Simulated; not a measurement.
Start of a relaxation of Cu-slab on TaS2-1T (a run towards one local minimum of the spacing) (the planes next to the gap being S below and Cu above; layers strained to one cell):

```
CELL_PARAMETERS angstrom
      6.69066     0.00000     0.00000
     -3.34533     5.79428     0.00000
      0.00000     0.00000    29.90100
ATOMIC_POSITIONS crystal
  S  0.33333 0.16667 0.30099
  S  0.33333 0.66667 0.30099
  S  0.83333 0.16667 0.30099
  S  0.83333 0.66667 0.30099
  Ta 0.00000 0.00000 0.34810
  Ta 0.00000 0.50000 0.34810
  Ta 0.50000 0.00000 0.34810
  Ta 0.50000 0.50000 0.34810
  S  0.16667 0.33333 0.39521
  S  0.16667 0.83333 0.39521
  S  0.66667 0.33333 0.39521
  S  0.66667 0.83333 0.39521
  Cu 0.23809 0.04762 0.49220
  Cu 0.38095 0.47619 0.49220
  Cu 0.52381 0.90476 0.49220
  Cu 0.66667 0.33333 0.49220
  Cu 0.80952 0.76190 0.49220
  Cu 0.95238 0.19048 0.49220
  Cu 0.09524 0.61905 0.49220
  Cu 0.04762 0.80952 0.56113
  Cu 0.19048 0.23810 0.56113
  Cu 0.33333 0.66667 0.56113
  Cu 0.47619 0.09524 0.56113
  Cu 0.61905 0.52381 0.56113
  Cu 0.76190 0.95238 0.56113
  Cu 0.90476 0.38095 0.56113
  Cu 0.00000 0.00000 0.63006
  Cu 0.14286 0.42857 0.63006
  Cu 0.28571 0.85714 0.63006
  Cu 0.42857 0.28571 0.63006
  Cu 0.57143 0.71429 0.63006
  Cu 0.71429 0.14286 0.63006
  Cu 0.85714 0.57143 0.63006
  Cu 0.23809 0.04762 0.69899
  Cu 0.38095 0.47619 0.69899
  Cu 0.52381 0.90476 0.69899
  Cu 0.66667 0.33333 0.69899
  Cu 0.80952 0.76190 0.69899
  Cu 0.95238 0.19048 0.69899
  Cu 0.09524 0.61905 0.69899
```

These are PBE+D3(BJ) (plane waves to 420 eV, PAW) values and carry that method's errors. Spin–orbit coupling is left out; the runs are not spin-polarised. Its k-point mesh 6×6×1, Fermi–Dirac width 0.05 eV. A dipole correction is on.

Held fixed: the whole cell; x and y of atoms 27, 28, 29, 30, 31, 32, 33, 34, 35, 36, 37, 38, 39, 40 are held; free forces relaxed under 0.02 eV/Å.

Task: What does it relax into, and how much energy is released?

Result: The energy falls by 2.388 eV, and the end has space group P3, which the start had and the run cannot lower; the largest move of an atom within the cell is 0.598 Å (S10).

```
CELL_PARAMETERS angstrom
      6.69066     0.00000     0.00000
     -3.34533     5.79428     0.00000
      0.00000     0.00000    29.90100
ATOMIC_POSITIONS crystal
  S  0.33387 0.16552 0.31056
  S  0.33333 0.66667 0.30896
  S  0.83448 0.16835 0.31056
  S  0.83165 0.66613 0.31056
  Ta 0.00000 0.00000 0.36156
  Ta 0.00676 0.50449 0.36169
  Ta 0.49773 0.99324 0.36169
  Ta 0.49551 0.50227 0.36169
  S  0.16316 0.33241 0.41519
  S  0.16925 0.83684 0.41519
  S  0.66667 0.33333 0.41192
  S  0.66759 0.83075 0.41519
  Cu 0.23775 0.04270 0.48759
  Cu 0.37500 0.47075 0.48588
  Cu 0.52925 0.90425 0.48588
  Cu 0.66667 0.33333 0.48706
  Cu 0.80495 0.76225 0.48759
  Cu 0.95730 0.19505 0.48759
  Cu 0.09575 0.62500 0.48588
  Cu 0.04450 0.80818 0.55546
  Cu 0.19182 0.23632 0.55546
  Cu 0.33333 0.66667 0.55445
  Cu 0.47754 0.09383 0.55500
  Cu 0.61629 0.52246 0.55500
  Cu 0.76368 0.95550 0.55546
  Cu 0.90617 0.38371 0.55500
  Cu 0.00000 0.00000 0.62403
  Cu 0.14286 0.42857 0.62359
  Cu 0.28571 0.85714 0.62359
  Cu 0.42857 0.28571 0.62388
  Cu 0.57143 0.71429 0.62359
  Cu 0.71429 0.14286 0.62388
  Cu 0.85714 0.57143 0.62388
  Cu 0.23810 0.04762 0.69281
  Cu 0.38095 0.47619 0.69271
  Cu 0.52381 0.90476 0.69271
  Cu 0.66667 0.33333 0.69285
  Cu 0.80952 0.76190 0.69281
  Cu 0.95238 0.19048 0.69281
  Cu 0.09524 0.61905 0.69271
```
